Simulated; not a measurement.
Dissolving oxides in monoclinic HfO2

Cells of 16 cation and 32 anion sites of monoclinic HfO2, started on the undoped lattice; atoms and cell relaxed at PBE, the atoms first with the CHGNet potential, static lattice at 0 K. Guests replace Hf, one with an O vacancy next to it. Where both kinds of O site were run, the lower is taken. These are ordered model cells; other placings weren't searched. A relaxation keeps the symmetry of its start, so cells that end above P1 had no distortion open that lowers it, and may be saddles; none was kicked. Hf that leaves is counted as monoclinic HfO2.

Plane-wave PAW runs of the program, PBE at 420 eV, without spin–orbit coupling or a Hubbard term. No spin polarisation.

```
cell                           atoms gained or lost  volume at the end (Å³)  total energy (eV)  energy per guest cation (eV)
-----------------------------  --------------------  ----------------------  -----------------  ----------------------------
unchanged                                         –                   567.8        -269786.880                             –
with one Ba and one O vacancy    +1 Ba, −1 Hf, −1 O                   575.5        -259442.644                         +2.10
with one Ca and one O vacancy    +1 Ca, −1 Hf, −1 O                   572.5        -255311.459                         +1.46
with one Mg and one O vacancy    −1 Hf, +1 Mg, −1 O                   565.6        -255417.649                             ?
with one Sr and one O vacancy    −1 Hf, −1 O, +1 Sr                   577.3        -257037.999                         +1.83
with one Zn and one O vacancy    −1 Hf, −1 O, +1 Zn                   566.1        -256809.951                         +2.10
```

References, each relaxed at the same level, as energy of the whole oxide per cation: Ba from rock-salt BaO, -6519.546 eV; Ca from rock-salt CaO, -2387.723 eV; Hf from monoclinic HfO2, -16861.680 eV; Mg from rock-salt MgO, -2494.139 eV; Sr from rock-salt SrO, -4114.629 eV; Zn from wurtzite ZnO, -3886.847 eV.

Q: Work out the missing value, for «with one Mg and one O vacancy», and say where it stands among the rows.

A: [-255417.649 − (-269786.880) + 1 × (-16861.680) − 1 × (-2494.139)] / 1 = +1.69 eV, number 2 of 5 from the lowest. A positive value means that the change costs energy against the references at 0 K, at PBE.
